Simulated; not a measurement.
Take ZrSnTe (space group P4/nmm, No. 129; a cell from a computed database, its experimental status unchecked) as the base.

```
ZrSnTe
1.0
    4.04417     0.00000     0.00000
    0.00000     4.04417     0.00000
    0.00000     0.00000     8.67821
Zr Sn Te
2 2 2
Direct
  0.50000   0.00000   0.26457
  0.00000   0.50000   0.73543
  0.00000   0.00000   0.00000
  0.50000   0.50000   0.00000
  0.50000   0.00000   0.61842
  0.00000   0.50000   0.38158
```

Cartesian axes are those of the cell as printed.

Method: PBEsol (plane waves to 420 eV, PAW, without spin-orbit coupling).

Base values:

The pressure is 0.0 GPa and the shortest interatomic distance comes out as 2.860 Å.

It is then changed as follows: biaxial strain −2.31 %, plane normal [001], relaxed out of plane (Cartesian); in-plane vectors clamped, the third vector and the atoms free.

**Question.** What does the calculation give for the pressure after the change?

**Answer.** The pressure (mean of the normal stresses, compression positive) goes from zero to 3.4 GPa. The shortest interatomic distance, Sn–Sn within the plane, simply follows the clamped in-plane vectors, from 2.860 Å to 2.794 Å.

Stability against distortions was not tested. All final runs are without spin polarisation.

The program is a first-principles code.
